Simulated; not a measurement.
A periodic model of liquid or glassy (it is in mid-quench) Si₂₄C₄₀: The frame is taken from the quench, at a set temperature of 1575 K (mean kinetic temperature of the ramp that ends there 1775 K), run with the CHGNet potential and a short-range wall. The volume is set by the preparation, not predicted. It is a model cell: composition and starting density were chosen by hand, and all elements were melted together. Levels lie close to the Fermi energy in this frame, and no moments were tried. The stretch lasted under a few ps.

```
C5Si3
1.0
    8.96346     0.00000     0.00000
    0.00000     8.96346     0.00000
    0.00000     0.00000     8.96346
Si C
24 40
Cartesian
  8.16634   1.88271   1.09613
  1.19782   4.07781   3.10046
  4.60804   6.31941   6.07791
  0.94060   7.44092   6.35175
  7.02021   3.45655   8.92395
  6.59355   8.32235   4.74476
  5.15286   2.27598   8.63704
  4.34833   2.57844   5.39553
  4.47787   1.56793   2.77027
  6.25332   4.37372   6.55566
  3.54307   4.41300   8.01329
  5.92871   8.12152   7.84447
  7.59064   2.71809   6.01513
  3.26826   0.61955   0.24741
  3.52564   8.25096   3.95584
  2.01029   2.81377   6.76828
  8.49420   0.51851   6.55813
  8.23699   6.54625   8.24001
  1.99358   4.85104   5.15746
  5.02533   4.89529   3.66785
  5.00065   7.43014   1.85853
  2.93743   7.27576   8.46844
  2.99380   6.15497   2.63865
  2.04908   0.14111   7.35432
  0.54392   7.00459   4.42491
  1.57934   8.75001   3.30537
  5.96518   5.50465   5.07632
  0.49787   2.41894   3.55188
  1.81446   7.33642   3.87491
  1.78022   4.54730   6.94510
  7.67878   8.47306   8.04148
  5.69240   5.77528   2.03242
  6.86346   5.38710   8.12333
  8.65675   2.95798   8.43461
  5.40214   2.91407   3.81506
  6.98291   6.16980   4.64807
  8.83936   2.33342   7.12222
  0.20568   1.43465   2.46752
  3.13291   3.57299   0.95297
  3.53507   5.56267   4.45582
  8.02182   0.04754   0.44366
  4.58834   8.36173   0.30494
  4.78856   3.22240   7.07180
  0.47190   0.10922   2.48985
  2.48395   2.82947   4.96756
  8.26362   5.66251   2.61646
  6.93470   5.01421   2.18604
  7.90788   2.08280   4.23248
  7.71503   0.79837   5.06905
  1.97003   2.06860   3.90374
  3.45897   2.13091   1.14686
  8.26622   6.72178   1.54986
  8.46130   6.04663   3.97593
  6.80135   2.77791   3.29591
  4.23269   6.00453   8.12040
  5.06146   8.23636   6.10347
  2.61367   0.81623   3.39876
  5.37521   8.55890   3.35907
  2.58695   4.38916   1.83593
  3.89557   0.16343   5.77538
  1.05807   5.85726   7.27226
  7.02358   3.48887   1.99578
  8.48496   8.17963   1.54779
  5.70424   6.37495   8.19186
```

Computed with PBE, scalar-relativistic without spin-orbit coupling (plane waves to 420 eV, PAW). Sampling: one k-point at (1/4, 1/4, 1/4); Fermi-Dirac width 0.1 eV; no spin polarisation. One k-point is coarse where levels lie close to the Fermi energy, as here: forces can move by some tenths of an eV/Å on a denser mesh.

### Question
What static pressure (without the ions' kinetic part) does the frame have on this sampling and cutoff?

### Answer
0.46 GPa

### Question
Give the DFT forces beside those of the CHGNet potential, and the mean absolute difference of the components.

### Answer

```tsv
atom	Fx	Fy	Fz	Fx CHGNet	Fy CHGNet	Fz CHGNet
Si1	0.95	-0.78	-2.67	0.42	-0.36	-1.94
Si2	-0.90	0.89	-0.82	-1.71	1.59	0.09
Si3	-1.42	1.67	-0.69	-1.32	0.94	-1.11
Si4	-0.96	-1.83	-2.24	-0.97	-0.47	-1.39
Si5	-0.43	3.79	1.35	-1.37	2.97	1.07
Si6	-1.74	-1.40	0.10	-2.19	-1.06	0.05
Si7	-0.62	-1.51	-0.03	-1.19	-0.75	-0.11
Si8	-0.76	-2.71	-0.24	-0.49	-2.55	-0.34
Si9	0.01	-1.59	-0.05	-0.85	-1.48	0.59
Si10	-0.03	0.22	1.02	-0.34	0.23	1.16
Si11	-1.39	-3.00	0.54	-1.67	-3.03	0.21
Si12	-3.17	1.32	0.23	-2.64	0.59	0.08
Si13	-0.68	-0.10	-2.80	-0.34	0.01	-2.51
Si14	-0.18	0.05	-0.47	0.17	-0.46	-0.03
Si15	1.75	1.07	3.11	2.27	1.39	1.78
Si16	-3.28	-2.98	0.88	-1.77	-2.50	0.50
Si17	2.05	-0.79	4.31	1.59	-1.11	3.32
Si18	2.28	-1.05	2.25	2.35	-0.17	1.81
Si19	0.70	-1.04	-1.78	0.49	-1.19	-1.71
Si20	-0.21	-2.30	-1.89	-0.14	-1.37	-1.75
Si21	0.09	0.95	0.77	-0.13	0.48	1.05
Si22	-0.25	-0.44	1.05	0.68	0.47	1.34
Si23	-1.12	0.47	-0.29	0.83	-0.36	1.20
Si24	2.43	2.06	-1.47	1.38	1.21	-1.73
C25	-0.51	-2.29	2.49	-0.14	-1.82	1.60
C26	0.14	-1.13	-1.54	0.98	-1.80	-0.08
C27	-1.37	-2.71	2.98	-1.39	-1.88	2.89
C28	0.50	-3.28	-1.27	-0.39	-2.67	-1.62
C29	0.10	2.14	-4.10	-1.54	1.22	-3.08
C30	-0.37	4.32	1.24	-0.48	4.19	2.26
C31	1.68	-0.13	1.40	1.70	0.50	1.10
C32	1.45	-2.68	1.74	1.11	-2.35	1.19
C33	-2.97	-1.23	-1.28	-2.25	-0.98	-0.77
C34	-0.20	-1.73	1.19	1.15	-2.30	-0.18
C35	-0.57	0.62	-0.12	-0.84	0.04	-0.67
C36	8.45	6.17	-1.26	7.68	5.14	-1.66
C37	2.98	-1.06	1.63	3.20	-0.01	2.58
C38	-0.85	1.53	-0.42	0.11	2.09	-0.82
C39	1.21	-1.66	-2.66	0.76	-1.23	-1.80
C40	0.25	0.50	0.79	-0.16	1.67	1.25
C41	0.47	0.16	0.38	0.03	-0.11	0.82
C42	-0.03	0.14	-0.02	-0.27	-0.31	-0.58
C43	-0.89	1.58	-0.28	-0.83	1.13	0.34
C44	-2.14	-0.89	-0.02	-1.27	-2.02	-0.81
C45	2.58	0.64	0.12	1.28	1.45	0.62
C46	-0.01	1.12	-2.99	-0.47	1.41	-2.41
C47	-0.78	-0.40	-0.19	0.08	-1.05	-0.02
C48	0.26	1.45	-0.68	-0.13	1.66	0.12
C49	-1.78	1.44	-3.23	-1.01	0.96	-3.58
C50	-1.64	-1.06	1.30	-1.50	-0.98	0.56
C51	2.08	2.41	0.31	2.12	1.56	0.18
C52	1.96	2.18	-1.85	1.84	1.32	-0.95
C53	-2.87	2.54	2.14	-2.46	1.25	1.62
C54	0.45	-0.93	0.11	0.84	-0.87	0.48
C55	2.19	1.07	-2.08	2.11	1.22	-2.53
C56	0.78	-0.15	1.11	-0.14	0.58	-0.15
C57	-1.75	1.37	0.78	-0.36	1.42	0.23
C58	-1.64	1.37	-2.13	-2.05	1.31	-2.50
C59	-1.83	2.12	2.90	-1.26	1.58	1.62
C60	0.18	0.03	-0.34	0.93	-0.56	0.80
C61	-0.52	0.33	1.77	-1.07	-0.99	1.27
C62	0.59	-0.43	1.27	-0.21	-0.21	1.03
C63	1.49	-1.24	0.44	0.95	0.02	0.09
C64	-0.19	-3.24	0.15	0.29	-2.63	-0.06
```
(forces in eV/Å)
Mean absolute difference 0.564 eV/Å against an r.m.s. DFT component of 1.78 eV/Å.
